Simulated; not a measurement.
The reference is CdTe in the wurtzite structure (space group P6_3mc, No. 186; a = 4.6749 Å, c = 7.6661 Å; a cell from a computed database, its experimental status unchecked). Axes: x lies along a and z along c of the hexagonal cell.

(Cell as relaxed with PBE.)

Levels (PAW, earlier PAW set): PBE (420 eV, without spin-orbit coupling); r2SCAN (500 eV, no spin-orbit coupling).

Each level relaxes its own structure.

```json
[
 {"base": "volume per atom", "PBE": "36.27 Å³", "r2SCAN": "35.29 Å³"},
 {"base": "lattice parameter a", "PBE": "4.675 Å", "r2SCAN": "4.632 Å"},
 {"base": "band gap", "PBE": "0.61 eV", "r2SCAN": "1.21 eV"}
]
```

It is then changed as follows: biaxial strain −2.88 %, plane normal [001], relaxed out of plane (Cartesian); in-plane vectors clamped, the third vector and the atoms free.

```json
[
 {"quantity": "mean in-plane stress (compression positive)", "PBE": "+2.0 GPa", "r2SCAN": "___"},
 {"quantity": "electron mass", "PBE": "0.061 mₑ (at Γ)", "r2SCAN": "___"},
 {"quantity": "volume per atom", "PBE": "34.95 Å³", "r2SCAN": "___"}
]
```

Task: Predict the r2SCAN column.

Result: 
- mean in-plane stress (compression positive), r2SCAN: +2.2 GPa
- electron mass, r2SCAN: 0.082 mₑ out of plane, 0.10 mₑ in plane (at Γ)
- volume per atom, r2SCAN: 34.04 Å³

PBE's in-plane stress lies 0.2 GPa below r2SCAN's; PBE's volume per atom lies 0.91 Å³ above r2SCAN's (2.7 %). Neither level is exact; r2SCAN is the comparison here, not a measurement.

Spin-orbit coupling, missing from the scalar runs, can matter with Te. Effective masses come from finite differences of ±0.01 Å⁻¹. Stability against distortions was not tested. This is not the structure that CdTe has at room temperature and ambient pressure.
